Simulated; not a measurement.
Base system: Cu3N (space group Pm-3m, No. 221; a = 3.765 Å). Axes: x, y, z lie along the cube axes.

Level of theory: Kohn–Sham DFT with the PBEsol functional, run with PAW and 420 eV plane waves, spin-orbit coupling left out, earlier PAW set.

Before the change:

| Property | Result |
|---|---|
| Pressure | 0.0 GPa |
| Shortest interatomic distance | 3.557 bohr |

One thing is altered: the cell is stretched by 2.76 % along y with no lateral relaxation, atoms relaxed at fixed cell.

Task: What does the calculation give for the pressure, shortest interatomic distance and electron mass after the change?

Result: The pressure (mean of the normal stresses, compression positive) goes from zero to -3.2 GPa; the shortest interatomic distance stays 3.557 bohr; the electron mass amounts to 2.4 mₑ along x, 0.14 mₑ across, for the conduction-band valley at (0, ½, ½), which is R of the tetragonal cell. The equivalent valley at (½, ½, 0) has its heavy axis along z.

The levels and masses belong to the bands next to the band gap. The cells carry an imposed strain or load. Effective masses come from finite differences of ±0.01 Å⁻¹. Stability against distortions was not tested. The final runs are not spin-polarised. Gaps under 0.05 eV, about the width of the smearing, are given as zero.
